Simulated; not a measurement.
Step by step: surface energy of the MgO(100) slab, the mean of its two faces

This concerns the surface energy of the MgO(100) slab, the mean of its two faces. Reaction: 7 MgO (rock salt) → cell A.

A: a slab of MgO (rock salt, Fm-3m) cut along (100), 14 atoms, square cell of 3.01 Å (9.0 Å²), symmetry P4/mmm, 12.8 Å thick under 16 Å of vacuum, in-plane vectors held at the crystal's; planes from bottom to top: MgO × 7; all atoms within 0.5 Å of the crystal's sites, so no reconstruction; spin state with PBE: run without spin.

Method: PAW, neutral cells at 0 K with nuclei at rest, on structures from PBE. The program runs with its default PAW set. Other levels take these structures. The lattices are those relaxed with PBE, so at other levels the solids can be strained. A dispersion term (D3(BJ), or D4 for r2SCAN) was computed beside these levels and is taken off wherever the name lacks it.

Total energies of the cells in eV, at zero smearing width. They compare only within one column; the weights balance every element.

```json
[
 {"cell": "A: MgO(100) slab", "atoms": "14", "weight": "+1", "r2SCAN": "-17486.97151"},
 {"cell": "MgO (rock salt)", "atoms": "2", "weight": "−7", "r2SCAN": "-2498.32348"}
]
```

r2SCAN: (-17486.97151) − 7 × (-2498.32348) = 1.2928 eV; dividing by 2 × 9.046 Å² and converting at 16.022 J/m² per eV/Å² gives 1.14 J/m².
